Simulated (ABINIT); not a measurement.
## Input and output of a self-consistent single point for AlAs (F-43m, 2 atoms in the cell) (ABINIT)

Method: PBE, norm-conserving pseudopotentials (PseudoDojo nc-sr-05 PBE standard) (plane waves; ABINIT).

The input file:

```
# AlAs, PseudoDojo nc-sr-05 PBE standard
pp_dirpath "./"
pseudos "Al.upf, As.upf"
acell 3*1.0
rprim
        -0.0000000000    5.3479249327    5.3479249327
         5.3479249327   -0.0000000000    5.3479249327
         5.3479249327    5.3479249327    0.0000000000
natom 2
ntypat 2
znucl 13 33
typat 1 2
xred
         0.0000000000    0.0000000000    0.0000000000
         0.2500000000    0.2500000000    0.2500000000
ecut 84 Ry
occopt 3
tsmear 0.00183747
nband 14
kptopt 1
ngkpt 8 8 8
nshiftk 1
shiftk 0 0 0
nstep 100
toldfe 1.0e-09
prtwf 0
prtden 0
prtvol 1
```

The program printed (abridged):

```
 Symmetries : space group F-4 3 m (#216); Bravais cF (face-center cubic)

 -outvars: echo values of preprocessed input variables --------
            acell      1.0000000000E+00  1.0000000000E+00  1.0000000000E+00 Bohr
             ecut      4.20000000E+01 Hartree
              ixc     -101130
         kptrlatt        8    0    0      0    8    0      0    0    8
          kptrlen      6.05048638E+01
            natom           2
            nband          14
            ngfft          48      48      48
             nkpt          29
            nstep         100
             nsym          24
           ntypat           2
           occopt           3
            rprim     -0.0000000000E+00  5.3479249327E+00  5.3479249327E+00
                       5.3479249327E+00 -0.0000000000E+00  5.3479249327E+00
                       5.3479249327E+00  5.3479249327E+00  0.0000000000E+00
          spgroup         216
           toldfe      1.00000000E-09 Hartree
           tsmear      1.83747000E-03 Hartree
            typat      1  2
             xred      0.0000000000E+00  0.0000000000E+00  0.0000000000E+00
                       2.5000000000E-01  2.5000000000E-01  2.5000000000E-01
            znucl       13.00000   33.00000

== DATASET  1 ==================================================================

 Real(R)+Recip(G) space primitive vectors, cartesian coordinates (Bohr,Bohr^-1):
 R(1)=  0.0000000  5.3479249  5.3479249  G(1)= -0.0934942  0.0934942  0.0934942
 R(2)=  5.3479249  0.0000000  5.3479249  G(2)=  0.0934942 -0.0934942  0.0934942
 R(3)=  5.3479249  5.3479249  0.0000000  G(3)=  0.0934942  0.0934942 -0.0934942
 Unit cell volume ucvol=  3.0590453E+02 bohr^3
 Angles (23,13,12)=  6.00000000E+01  6.00000000E+01  6.00000000E+01 degrees

 getcut: wavevector=  0.0000  0.0000  0.0000  ngfft=  48  48  48
         ecut(hartree)=     42.000   => boxcut(ratio)=   2.17546

12 -101130 2 -1 1876                          pspcod,pspxc,lmax,lloc,mmax
     nproj     2     2     2

12 -101130 2 -1 1358                          pspcod,pspxc,lmax,lloc,mmax
     nproj     2     2     2

   5.93826322E+02                                ecore*ucvol(ha*bohr**3)

_setup2: Arith. and geom. avg. npw (full set) are    3976.713    3976.698

--- !BeginCycle
solver: {iscf: 7, nstep: 100, nline: 4, wfoptalg: 0, }
tolerances: {toldfe: 1.00E-09, }
...

     iter   Etot(hartree)      deltaE(h)  residm     vres2
 ETOT  1  -107.07395929659    -1.071E+02 1.467E+00 6.588E+01
 ETOT  2  -108.39226386724    -1.318E+00 4.337E-02 2.533E+02
 ETOT  3  -108.41209192436    -1.983E-02 7.914E-02 7.065E+01
 ETOT  4  -108.41979214059    -7.700E-03 1.431E-02 6.542E-02
 ETOT  5  -108.41979613241    -3.992E-06 1.139E-03 4.215E-02
 ETOT  6  -108.41980030962    -4.177E-06 4.196E-04 2.289E-04
 ETOT  7  -108.41980030838     1.246E-09 1.934E-04 1.219E-04
 ETOT  8  -108.41980031988    -1.150E-08 3.129E-04 8.775E-06
 ETOT  9  -108.41980032079    -9.149E-10 8.922E-05 4.260E-08
 ETOT 10  -108.41980032079    -2.743E-12 2.482E-04 6.722E-10

 At SCF step   10, etot is converged :
  for the second time, diff in etot=  2.743E-12 < toldfe=  1.000E-09

 Cartesian components of stress tensor (hartree/bohr^3)
  sigma(1 1)= -8.83966832E-05  sigma(3 2)=  0.00000000E+00
  sigma(2 2)= -8.83966832E-05  sigma(3 1)=  0.00000000E+00
  sigma(3 3)= -8.83966832E-05  sigma(2 1)=  0.00000000E+00

 ----iterations are completed or convergence reached----

 reduced coordinates (array xred) for    2 atoms
       0.000000000000      0.000000000000      0.000000000000
       0.250000000000      0.250000000000      0.250000000000
 cartesian forces (eV/Angstrom) at end:
    1      0.00000000000000     0.00000000000000    -0.00000000000000
    2     -0.00000000000000    -0.00000000000000     0.00000000000000
 frms,max,avg= 4.9770523E-27 7.7975424E-27   0.000E+00  0.000E+00  0.000E+00 e/A
 length scales=  1.000000000000  1.000000000000  1.000000000000 bohr
              =  0.529177208590  0.529177208590  0.529177208590 angstroms
 Fermi (or HOMO) energy (hartree) =   0.15793   Average Vxc (hartree)=  -0.34181
 Eigenvalues (hartree) for nkpt=  29  k points:
 kpt#   1, nband= 14, wtk=  0.00195, kpt=  0.0000  0.0000  0.0000 (reduced coord)
  -1.13514   -1.13514   -1.13514   -1.13472   -1.13472   -0.30508    0.13121    0.13121
   0.13121    0.20652    0.28915    0.28915    0.28915    0.45918
      occupation numbers for kpt#   1
   2.00000    2.00000    2.00000    2.00000    2.00000    2.00000    2.00000    2.00000
   2.00000    0.00000    0.00000    0.00000    0.00000    0.00000
 prteigrs : prtvol=0 or 1, do not print more k-points.

--- !EnergyTerms
comment             : Components of total free energy in Hartree
kinetic             :  7.70089220750426E+01
hartree             :  3.74520998788739E+01
xc                  : -2.48545934455938E+01
Ewald energy        : -5.35269275959648E+01
psp_core            :  1.94121456498514E+00
local_psp           : -9.45909797062696E+01
non_local_psp       : -5.18495360914166E+01
internal            : -1.08419800320343E+02
'-kT*entropy'       : -4.51183625787531E-10
total_energy        : -1.08419800320794E+02
total_energy_eV     : -2.95025280455369E+03
band_energy         : -1.16719640191627E+01
...

-Cartesian components of stress tensor (GPa)         [Pressure=  2.6007E+00 GPa]
- sigma(1 1)= -2.60071977E+00  sigma(3 2)=  0.00000000E+00
- sigma(2 2)= -2.60071977E+00  sigma(3 1)=  0.00000000E+00
- sigma(3 3)= -2.60071977E+00  sigma(2 1)=  0.00000000E+00

 Calculation completed.
```

The run converged in 10 iterations.

The starting cell has typed, rounded lattice constants, without a prior relaxation at this level.

Cost on one core of a shared machine: roughly 70 s.
